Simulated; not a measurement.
Cu on the 1x1 (100) surface of rock-salt MgO (cut with top plane Mg + O), one in a 2x2 cell, energies for each (36.2 Å²). Energies are against an atom of fcc Cu, without zero-point or thermal terms; each row is named by its start.

Host crystal: rock-salt MgO, with a band gap (PBE, scalar-relativistic without spin-orbit coupling).

Method: PBE (plane waves to 420 eV, PAW).

Model: 33-atom slab, 6.4 Å thick at the start under the adsorbate (thin: gaps and levels are the slab's own), 3x3x1 mesh, Fermi-Dirac 0.01 eV, dipole correction, 16 atoms held, the rest relaxed; each run with such symmetry as its start has; spin-polarised, no spin-orbit, no U, no dispersion correction.

A negative adsorption energy means that the adsorbate is more stable on the surface than in its reference. Starts that drift may end in the same place. Heights count from the host atoms within 0.3 Å of the top one. The column "bonded to" goes by distance alone, with a longer limit for Mg than for O, and doesn't prove a chemical bond: in the hollow, O is the nearest atom though only Mg is listed; over O, the Mg atoms listed are about 2.96 Å from Cu, and the short contact is the one to O. The vacuum step is the top vacuum level less the bottom one.

```tsv
starting site	E_ads (eV)	height (Å)	nearest host atom (Å)	bonded to	change of the vacuum step (eV)	lateral drift (Å)	moment (μB)
top O	2.63	2.02	O 1.98	4 Mg + O	1.59	0.0	1.0
top Mg	3.29	?	?	Mg	0.32	0.0	1.0
hollow Mg-Mg-O-O	3.07	2.19	O 2.63	2 Mg	?	0.0	1.0
bridge Mg-O (span 2.1 Å)	2.63	2.02	O 1.98	4 Mg + O	1.58	1.1	1.0
```

Problem. What belongs in the gaps?

Solution. 
- top Mg, height (Å): 2.73
- top Mg, nearest host atom (Å): Mg 2.75
- hollow Mg-Mg-O-O, change of the vacuum step (eV): 1.05
